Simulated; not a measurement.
Starting structure for the (211) surface of fcc Pt in its 1x1 cell, outermost plane spacing 0.81 Å in the ideal cut.

```
CELL_PARAMETERS angstrom
      2.80721     0.00000     0.00000
      0.00000     6.87624     0.00000
      0.00000     0.00000    26.00000
ATOMIC_POSITIONS crystal
  Pt 0.50000 0.33333 0.31299
  Pt 0.00000 0.66667 0.34416
  Pt 0.50000 0.00000 0.37533
  Pt 0.00000 0.33333 0.40650
  Pt 0.50000 0.66667 0.43766
  Pt 0.00000 0.00000 0.46883
  Pt 0.50000 0.33333 0.50000
  Pt 0.00000 0.66667 0.53117
  Pt 0.50000 0.00000 0.56234
  Pt 0.00000 0.33333 0.59350
  Pt 0.50000 0.66667 0.62467
  Pt 0.00000 0.00000 0.65584
  Pt 0.50000 0.33333 0.68701
```

Calculation: PBE (plane waves to 420 eV, PAW).

Set-up: 13 atoms, 9.7 Å thick at the start (thin: gaps and levels are the slab's own); mesh 13x6x1; 0.1 eV smearing; dipole correction on; all atoms relaxed; symmetry of the start imposed; no spin, no spin-orbit, no U.

Which atoms move most when this structure relaxes, how far, and what energy is gained?

the energy falls by 0.34 eV. Moves over a fifth of the largest (Å, atoms counted from 1):

```tsv
atom	Δx	Δy	Δz
Pt1	0.00	0.19	0.19
Pt13	0.00	-0.19	-0.19
Pt3	0.00	0.06	-0.16
Pt11	0.00	-0.06	0.16
Pt2	0.00	0.14	-0.02
Pt12	0.00	-0.14	0.02
Pt4	0.00	-0.02	0.08
Pt10	0.00	0.02	-0.08
```

Path of the relaxation:

```csv
step,E − E_final (eV),largest force component (eV/Å)
1,0.343,0.844
2,0.060,0.646
3,0.007,0.062
5,0.000,0.012
```
